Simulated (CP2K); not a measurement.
Band structure of LaB6 (P1, 7 atoms in the cell).

```
CELL_PARAMETERS angstrom
      4.15261     0.00000     0.00000
      0.00000     4.15261     0.00000
      0.00000     0.00000     4.15261
ATOMIC_POSITIONS crystal
  La 0.99806 0.99790 0.00376
  B  0.79995 0.50165 0.50041
  B  0.19945 0.50018 0.49502
  B  0.49983 0.79580 0.50063
  B  0.50505 0.19858 0.50001
  B  0.49532 0.50294 0.80185
  B  0.50234 0.50294 0.19831
```

Level of theory: PBE, GPW, DZVP-MOLOPT-SR-GTH basis, GTH-PBE potentials (GTH_POTENTIALS) in CP2K.

Settings: CUTOFF = 500 Ry; REL_CUTOFF = 50 Ry; SMEAR/METHOD = FERMI_DIRAC; ELECTRONIC_TEMPERATURE = 580.23 K; KPOINTS/SCHEME = MACDONALD 6 6 6 0.08333333333 0.08333333333 0.08333333333; XC_FUNCTIONAL = PBE; La/BASIS_SET = DZVP-MOLOPT-SR-GTH-q11; La/POTENTIAL = GTH-PBE-q11; B/BASIS_SET = DZVP-MOLOPT-SR-GTH-q3; B/POTENTIAL = GTH-PBE-q3; METHOD = GPW; EPS_DEFAULT = 1e-10; EXTRAPOLATION = USE_GUESS; NGRIDS = 5.

The starting cell comes from a database of computed structures (which also holds hypothetical and non-ambient phases and stackings), without a prior relaxation at this level. Its atoms were displaced at random from the sites of space group no. 221. Values carry the incompleteness of an atom-centred basis.

Levels in eV from the Fermi level, bands 11 to 16:
```csv
point,11,12,13,14,15,16
Γ,-7.03,-2.03,-2.01,-1.96,0.47,0.51
X,-3.55,-3.53,-3.24,-2.68,-1.51,1.34
M,-4.59,-4.55,-3.02,-2.92,1.48,1.54
R,-4.86,-2.62,-2.54,-2.43,2.91,3.91
```

Bands cross the Fermi level along this path, so the cell is metallic at this level.

Higher empty bands are left out: an atom-centred basis made for the valence describes them poorly.
